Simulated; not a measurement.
Related cells compared by their work function (top / bottom face where they differ).

Cell A: a sheet of composition Zn2, 2 atoms, hexagonal cell of 4.37 Å (16.6 Å²), symmetry P6/mmm, 0.0 Å thick under 16 Å of vacuum, in-plane vectors relaxed; planes from bottom to top: Zn2, all atoms in one plane; a model cell; spin state with PBE: run without spin, k-point mesh 18×18×1.
```xyz
2
Lattice="4.3736 0.0000 0.0000 -2.1868 3.7877 0.0000 0.0000 0.0000 16.0000" Properties=species:S:1:pos:R:3 pbc="T T T"
Zn     0.0000     2.5251     8.0000
Zn     2.1868     1.2626     8.0000
```

Cell B: a sheet of composition Zn3 laid out as a (0001) plane of Zn (hcp, P6₃/mmc), 3 atoms, hexagonal cell of 5.29 Å (24.2 Å²), symmetry P6/mmm, 0.0 Å thick under 16 Å of vacuum, in-plane vectors held at the crystal's; planes from bottom to top: Zn3, all atoms in one plane; Zn missing from the crystal's sites; a model cell; spin state with PBE: run without spin, k-point mesh 10×10×1.
```xyz
3
Lattice="5.2878 0.0000 0.0000 -2.6439 4.5794 0.0000 0.0000 0.0000 16.0000" Properties=species:S:1:pos:R:3 pbc="T T T"
Zn     2.6439     0.0000     8.0000
Zn    -1.3219     2.2897     8.0000
Zn     1.3219     2.2897     8.0000
```

Cell C: a sheet of composition Zn, 1 atom, square cell of 2.50 Å (6.2 Å²), symmetry P4/mmm, 0.0 Å thick under 16 Å of vacuum, in-plane vectors relaxed; planes from bottom to top: Zn; a model cell; spin state with PBE: run without spin, k-point mesh 24×24×1.
```
Zn
1.0
    2.49937     0.00000     0.00000
    0.00000     2.49937     0.00000
    0.00000     0.00000    16.00000
Zn
1
Direct
  0.00000   0.00000   0.50000
```

All numbers come from an electronic-structure code, plane waves with PAW, its PAW set soft_1, cutoff 420 eV, 500 eV for r2SCAN. The structures are at rest with PBE, within the held lattices; other levels are single points on them. Neutral cells; Fermi-Dirac smearing of at most 0.10 eV in the solids, energies taken to zero width. The lattices are those relaxed with PBE or held as stated, so at other levels the solids can be strained, which adds to the spread. A dispersion term ran beside these levels; it doesn't touch the electrons. Vacuum level less Fermi level; the slabs are metallic.

Task: What does r2SCAN give for the work function (top / bottom face where they differ) of each cell (eV)?

Result: 
```
cell  r2SCAN
----  ------
A       3.54
B       3.68
C       4.06
```

With r2SCAN the top face's value is lowest for A and highest for C.

Task: And at the other levels?

Result: 
```json
[
 {"system": "A", "PBE": "3.53"},
 {"system": "B", "PBE": "3.66"},
 {"system": "C", "PBE": "4.00"}
]
```

With PBE the top face's value is lowest for A and highest for C.
